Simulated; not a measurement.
A computed series for LiF: response to strain

The reference is LiF in the rock salt structure (space group Fm-3m, No. 225).

```yaml
crystal:
  lattice:
    - [0.00000, 2.03401, 2.03401]
    - [2.03401, 0.00000, 2.03401]
    - [2.03401, 2.03401, 0.00000]
  atoms:
    - { symbol: Li, position: [0.00000, 0.00000, 0.00000] }
    - { symbol: F, position: [0.50000, 0.50000, 0.50000] }
```

Cartesian axes are those of the cell as printed.

Strains are applied to the cell and any free atomic positions relax.

All numbers come from PBE/PAW, scalar-relativistic without spin-orbit coupling.

Notes on the quantities. energy relative to the base: free energy F; pressure: mean of the normal stresses, compression positive.

| case | energy relative to the base | band gap | pressure |
|---|---|---|---|
| base | 0 meV/atom | 8.83 eV | 0.0 kbar |
| tensor shear ε_xy = +2.00 % | +2.5 meV/atom | 8.72 eV | 0.4 kbar |
| tensor shear ε_xy = +0.57 % | +0.2 meV/atom | … | 0.0 kbar |
| tensor shear ε_xy = +0.29 % | 0.0 meV/atom | … | 0.0 kbar |
| tensor shear ε_xy = +0.86 % | +0.5 meV/atom | … | 0.1 kbar |
| tensor shear ε_xy = +1.14 % | +0.8 meV/atom | 8.77 eV | 0.1 kbar |
| tensor shear ε_xy = +1.43 % | +1.3 meV/atom | 8.75 eV | 0.2 kbar |
| tensor shear ε_xy = +1.71 % | +1.9 meV/atom | 8.74 eV | 0.3 kbar |

Question: Some entries are withheld; estimate them.

Answer: 
- tensor shear ε_xy = +0.57 %, band gap: 8.80 eV
- tensor shear ε_xy = +0.29 %, band gap: 8.81 eV
- tensor shear ε_xy = +0.86 %, band gap: 8.78 eV

Gaps are read on the SCF mesh and a high-symmetry path. No phonon test of stability was made.
